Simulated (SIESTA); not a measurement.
Worked example: self-consistent single point of SrO (I4mm, 2 atoms in the cell) in SIESTA.

Method of the run: SIESTA with GGA PBEsol, numerical atomic orbitals DZP, PseudoDojo PBEsol standard norm-conserving potentials (rewritten from UPF to PSML).

The change in words: 1 x 1 x 1 supercell, one Sr atom moved by 0.02 angstrom along z. Reference geometry:
```yaml
crystal:
  lattice:
    - [0.00000, 2.56710, 2.56710]
    - [2.56710, 0.00000, 2.56710]
    - [2.56710, 2.56710, 0.00000]
  atoms:
    - { symbol: Sr, position: [0.00000, 0.00000, 0.00000] }
    - { symbol: O, position: [0.50000, 0.50000, 0.50000] }
```

Reference input (self-consistent single point, DFT, GGA PBEsol, numerical atomic orbitals DZP, PseudoDojo PBEsol standard norm-conserving potentials (rewritten from UPF to PSML)): XC.functional = GGA; XC.authors = PBEsol; potentials = PseudoDojo PBEsol standard; PAO.BasisSize = DZP; PAO.EnergyShift = 0.01 Ry; MeshCutoff = 300 Ry; kgrid.MonkhorstPack = 8 8 8; OccupationFunction = FD; ElectronicTemperature = 0.05 eV; MaxSCFIterations = 150; SCF.Mixer.Method = Broyden; SCF.Mixer.Weight = 0.1. This run's input differs from it in these lines:

```diff
@@ -18,3 +18,3 @@
 %block AtomicCoordinatesAndAtomicSpecies
-     0.000000000    0.000000000    0.000000000  1
+    -0.000000000   -0.000000000    0.005508361  1
      0.707106710    0.707106710    0.707106710  2
```

The program printed (abridged):

```
        iscf     Eharris(eV)        E_KS(eV)     FreeEng(eV)     dDmax    Ef(eV) dHmax(eV)
   scf:    1    -1364.074906    -1376.811168    -1376.811168  1.074838 -6.944961 11.528767
   scf:    2    -1379.584043    -1378.278291    -1378.278291  0.154928 -7.309267  8.212247
   scf:    3    -1380.083266    -1379.822169    -1379.822169  0.517777 -5.381279  0.808197
   scf:    4    -1379.852447    -1379.843291    -1379.843291  0.046466 -5.412661  0.769354
   scf:    5    -1379.868166    -1379.857056    -1379.857056  0.050519 -6.045282  0.046304
   scf:    6    -1379.857020    -1379.857039    -1379.857039  0.001569 -6.050792  0.057728
   scf:    7    -1379.857284    -1379.857205    -1379.857205  0.005022 -6.029561  0.010598
   scf:    8    -1379.857210    -1379.857208    -1379.857208  0.001235 -6.020968  0.002928
   scf:    9    -1379.857209    -1379.857208    -1379.857208  0.000204 -6.020903  0.000580
   scf:   10    -1379.857208    -1379.857208    -1379.857208  0.000027 -6.020885  0.000528
SCF Convergence by DM+H criterion
max |DM_out - DM_in|         :     0.0000268669
max |H_out - H_in|      (eV) :     0.0005276842
SCF cycle converged after 10 iterations

Using DM_out to compute the final energy and forces

siesta: E_KS(eV) =            -1379.8572

siesta: E_KS - E_eggbox =     -1379.8572

siesta: Atomic forces (eV/Ang):
     1    0.000007    0.000007   -0.095468
     2   -0.000007   -0.000007    0.092806
   Tot    0.000000    0.000000   -0.002661
   Max    0.095468
   Res    0.054355    sqrt( Sum f_i^2 / 3N )
   Max    0.095468    constrained

Stress tensor Voigt[x,y,z,yz,xz,xy] (kbar):      -64.54      -64.54      -65.18       -0.06       -0.06       -0.06
(Free)E + p*V (eV/cell)    -1378.4898
Target enthalpy (eV/cell)    -1379.8572

siesta: Program's energy decomposition (eV):
siesta: FreeEng =     -1379.857208

   [... lines left out ...]
siesta: Cell volume =         33.834390 Ang**3
siesta:          64.75184746         60.96766086  kBar
   [... lines left out ...]
               2s      2s      2py     2pz     2px     2py     2pz     2px
               3Pdxy   3Pdyz   3Pdz2   3Pdxz   3Pdx2-y2
   2  6.972   1.752  -0.008   2.191   2.191   2.191  -0.453  -0.453  -0.453
              0.001   0.001   0.006   0.001   0.006

mulliken: Qtot =       16.000

Mulliken Atomic Populations:
Atom #   charge [q] valence [e]  Species
     1     0.972089    9.027911  Sr
     2    -0.972089    6.972089  O
 Total     0.000000
```

The run converged in 10 iterations. Against the reference run the free energy hardly moves (within 1 meV/atom), the pressure moves little (6.44 to 6.48 GPa), the largest force goes from 0.000 to 0.095 eV/Å and the gap on the mesh moves little (2.997 to 2.998 eV).

The starting cell has typed, rounded lattice constants, without a prior relaxation at this level. Its lattice was rescaled by up to half a per cent. For this run, on top of that: 1 x 1 x 1 supercell, one Sr atom moved by 0.02 angstrom along z. Values carry the incompleteness of an atom-centred basis. The basis of the alkali or alkaline-earth atoms may lack their empty d shell, which can raise the gap. With a pressure of about 6 GPa the cell is away from its equilibrium volume at this level.
